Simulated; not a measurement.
ZnSe: element substitutions

The reference is ZnSe in the zinc blende structure (space group F-43m, No. 216).

```
CELL_PARAMETERS angstrom
      0.00000     2.81686     2.81686
      2.81686     0.00000     2.81686
      2.81686     2.81686     0.00000
ATOMIC_POSITIONS crystal
  Se 0.75000 0.75000 0.75000
  Zn 0.00000 0.00000 0.00000
```

Each row replaces one element on all its sites; cell and atoms are relaxed.

Levels (PAW, earlier PAW set): PBEsol (420 eV, no spin-orbit coupling); r2SCAN (500 eV, no SOC); PBEsol+SOC (420 eV, but 600 eV for ZnPt, with spin-orbit coupling).

Band gaps by level, all at the geometries relaxed with PBEsol:

```json
[
 {"case": "base", "PBEsol": "1.23 eV", "r2SCAN": "1.94 eV", "PBEsol+SOC": "1.11 eV"},
 {"case": "Zn → Mg", "PBEsol": "2.52 eV", "r2SCAN": "3.36 eV", "PBEsol+SOC": "2.39 eV"},
 {"case": "Se → Pt", "PBEsol": "zero", "r2SCAN": "zero", "PBEsol+SOC": "zero"}
]
```

Single points use the geometry relaxed with PBEsol. Differences between runs with and without spin-orbit coupling are approximate. With Pt present, leaving out spin-orbit coupling can change the band edges. Whether these cells are dynamically stable was not tested. As relaxed here, ZnPt is a hypothetical phase, not in the database extracts checked. For MgSe in this form, whether it has been made was not checked. The runs without spin-orbit coupling are not spin-polarised. This is not the structure that MgSe has at room temperature and ambient pressure.
